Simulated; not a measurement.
Consider Ca in the fcc (Cu type) structure (space group Fm-3m, No. 225; a = 5.527 Å; relaxed with 0.1 eV smearing). Axes: x, y, z lie along the cube axes.

Calculations: PBE (PAW; 420 eV plane waves; no spin-orbit coupling).

For the base:

```
Property                        Result
-----------------------------  -------
Shortest interatomic distance  3.908 Å
```

Perturbation: a pure shear with ε_xy = ε_yx = 0.0171, atoms relaxed at fixed cell.

**Question.** Estimate the effect on the energy relative to the base, stress and shortest interatomic distance.

**Answer.** The energy goes up by 2.4 meV/atom; the stress (xx, yy, zz, yz, xz, xy; compression positive) is (0.0, 0.0, 0.0, 0.0, 0.0, -0.5) GPa; the shortest interatomic distance decreases by 0.067 Å (3.908 Å → 3.841 Å).

The cells carry an imposed strain or load. Whether these cells are dynamically stable was not tested.
